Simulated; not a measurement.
## GaAs under load (space group R3m): band-edge transport data

Here is the system:

```yaml
crystal:
  lattice:
    - [0.05737, 2.82831, 2.82831]
    - [2.82831, 0.05737, 2.82831]
    - [2.82831, 2.82831, 0.05737]
  atoms:
    - { symbol: Ga, position: [0.00147, 0.00147, 0.00147] }
    - { symbol: As, position: [0.24853, 0.24853, 0.24853] }
```

Computed with PBE with spin-orbit coupling, rigid bands (plane waves, PAW). Condition of this run: biaxial stress in (111) of 3.6 GPa (compression positive) (the target of the relaxation). How the cell was made: cell and atoms relaxed with PBEsol, then loaded as said.

```
Quantity                                            Value
--------------------------------------------  -----------
band gap                                          0.50 eV
electron conductivity mass (300 K, dilute)       0.047 mₑ
hole conductivity mass (300 K, dilute)            0.25 mₑ
effective density of states N_c (300 K)       2.3e17 cm⁻³
effective density of states N_v (300 K)       3.4e18 cm⁻³
density-of-states mass, electrons                0.044 mₑ
density-of-states mass, holes                     0.26 mₑ
Seebeck coefficient, n-type 1e19 cm⁻³, 300 K     -87 μV/K
Seebeck coefficient, p-type 1e19 cm⁻³, 300 K     189 μV/K
```

Rigid bands; masses and Seebeck coefficients take one relaxation time τ for all states and one kind of carrier; polarons and phonon drag are left out. Geometry: cell and atoms relaxed with PBEsol.
